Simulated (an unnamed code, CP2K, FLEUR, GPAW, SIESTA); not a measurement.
# Code comparison for Al3Sc (P1, 4 atoms in the cell)

Self-consistent single point, at a second geometry (atoms moved at random). First geometry:

```yaml
crystal:
  lattice:
    - [4.02579, 0.00000, 0.00000]
    - [0.00000, 4.02579, 0.00000]
    - [0.00000, 0.00000, 4.02579]
  atoms:
    - { symbol: Sc, position: [0.00000, 0.00000, 0.00000] }
    - { symbol: Al, position: [0.00000, 0.50000, 0.50000] }
    - { symbol: Al, position: [0.50000, 0.00000, 0.50000] }
    - { symbol: Al, position: [0.50000, 0.50000, 0.00000] }
```

Second geometry:
```yaml
crystal:
  lattice:
    - [4.02579, 0.00000, 0.00000]
    - [0.00000, 4.02579, 0.00000]
    - [0.00000, 0.00000, 4.02579]
  atoms:
    - { symbol: Sc, position: [0.99343, 0.99732, 0.00601] }
    - { symbol: Al, position: [0.00252, 0.49826, 0.50016] }
    - { symbol: Al, position: [0.50222, 0.99400, 0.48947] }
    - { symbol: Al, position: [0.50182, 0.51043, 0.00436] }
```

Shared settings, as the unnamed code writes them: kpoints.mp_grid.grid = 7 7 7; scf.occupations.method = fermi_dirac; scf.occupations.width = 0.01 Ry. Potentials and cutoffs stand in the table.

| code | model | ΔF from the first geometry (meV/atom) | pressure (GPa) | largest force (eV/Å) | cutoff |
|---|---|---|---|---|---|
| GPAW | PBE, GPAW PAW datasets PBE (gpaw-data 1.0.1) | 9.2 | 6.10 | 0.666 | 800 eV |
| FLEUR | PBE, all-electron FLAPW (FLEUR), scalar-relativistic valence | 9.2 | – | 0.662 | Kmax 4.1 1/bohr |
| unnamed code | PBE, default PAW files | 9.1 | 5.98 | 0.662 | default |
| CP2K | PBE, GPW, DZVP-MOLOPT-SR-GTH basis, GTH-PBE potentials (GTH_POTENTIALS) | 9.0 | 5.69 | 0.665 | grid 600 Ry |
| SIESTA | GGA PBE, numerical atomic orbitals DZP, PseudoDojo PBE standard norm-conserving potentials (rewritten from UPF to PSML) | 9.3 | 5.14 | 0.668 | grid 300 Ry |

Size of the force on each atom (eV/Å): Sizes of forces hide their directions.

```tsv
code	Sc1	Al2	Al3	Al4
GPAW	0.666	0.169	0.558	0.493
FLEUR	0.662	0.169	0.560	0.495
unnamed code	0.662	0.166	0.554	0.489
CP2K	0.665	0.165	0.544	0.478
SIESTA	0.668	0.170	0.561	0.496
```

A dash marks a value that a program does not give, or that is left out as unsure.

The spread over the programs that give each value: ΔF from the first geometry within 0.3 meV/atom; pressure within 0.96 GPa; largest force within 0.006 eV/Å.

CP2K and SIESTA use small atom-centred bases, whose incompleteness enters pressures, forces and empty levels differently from a plane-wave cutoff. FLEUR treats all electrons, but the usual bases taken here (sphere radii, linearisation, local orbitals, empty states) were not tested for convergence, so the values are no reference for the others. The unnamed code's pressure is given at a fixed set of plane waves, as the other plane-wave codes print theirs; with its correction for the finite basis it is 6.05 GPa.

The starting cell has typed, rounded lattice constants, without a prior relaxation at this level. Its lattice was rescaled by a random factor within 2.5 % of one. For this run, on top of that: atoms moved at random.

Keys are those of the unnamed code.
